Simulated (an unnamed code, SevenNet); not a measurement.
For TiGe₂ (Fddd, No. 70, 6 atoms in the cell; start mp-567889), the machine-learned potential SevenNet-l3i5 (trained on PBE and PBE+U data) gives:

- equilibrium volume per atom: 16.17 Å³/atom
- formation enthalpy: -0.443 eV/atom

Problem. What does r²SCAN-D4 in the unnamed code (PAW) give for the same quantities?

Solution. 
- equilibrium volume per atom: 15.66 Å³/atom (falls by 3.2 %)
- formation enthalpy: -0.429 eV/atom (moves by +0.014 eV/atom)

Changes are worked out from the printed values.

Unless a cell is named, each level is at its own relaxed cell (SevenNet-l3i5 16.17, r²SCAN-D4 15.66 Å³/atom).

The crystal itself was run without spin with r²SCAN-D4; a magnetic state was not tried in these runs.

Caveats: the relaxation could not lower the start's symmetry, so the cell can be a saddle point above a distorted one (SevenNet-l3i5, r²SCAN-D4). The unnamed code's density-functional and Hartree–Fock values are scalar-relativistic unless marked +SOC, with PAW data made under PBE.

A start named mp-… is a Materials Project structure, which need not be a measured phase.

The unnamed code is an electronic-structure program.
